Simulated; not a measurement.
Consider the surface energy of the W(211) slab, the mean of its two faces. Reaction: 10 W (bcc) → cell A.

Cell A: a slab of W (bcc, Im-3m) cut along (211), 10 atoms, oblique cell of 5.28 × 7.12 Å (12.4 Å²), symmetry P2₁/m within 0.02 Å, 11.4 Å thick under 16 Å of vacuum, in-plane vectors held at the crystal's; planes from bottom to top: W × 10; all atoms within 0.5 Å of the crystal's sites, in a cell too small to show a reconstruction; spin state with PBE: run without spin, k-point mesh 26×20×1.
```xyz
10
Lattice="5.2798 0.0000 0.0000 -6.7197 2.3514 0.0000 0.0000 0.0000 27.6982" Properties=species:S:1:pos:R:3 pbc="T T T"
W     -1.2079     1.9732     9.2735
W     -3.6373     1.6297     8.1735
W     -0.2341     0.3825    11.8861
W      2.6560    -0.0259    10.6015
W     -0.7244     1.1829    14.4814
W      2.1643     0.7766    13.2168
W     -1.2161     1.9854    17.0966
W     -3.6058     1.5770    15.8120
W     -0.2025     0.3298    19.5246
W      2.6479    -0.0136    18.4246
```

Reference: W (bcc, Im-3m), 1 atom in the cell, the relaxed perfect crystal repeated, atoms not moved again; spin state with PBE: run without spin, k-point mesh 26×20×35 on the run's own vectors.

All numbers come from an electronic-structure code, plane waves with PAW, its PAW set soft_1, cutoff 500 eV. The structures are at rest with PBE, within the held lattices; other levels are single points on them. Neutral cells; Fermi-Dirac smearing of at most 0.10 eV in the solids, energies taken to zero width. The lattices are those relaxed with PBE, so at other levels the solids can be strained. A dispersion term (D3(BJ), or D4 for r2SCAN) was computed beside these levels and is taken off wherever the name lacks it. Space groups of crystals are read within 0.01 Å. Static lattices, no vibrational contributions. The structures are the rest points that the relaxations reached, not proven lowest. Spin-orbit coupling is left out. Values are for these cell sizes.

Problem. Estimate the value that r2SCAN returns for this input.

Solution. 3.77 J/m², for 10 W (bcc) → cell A.
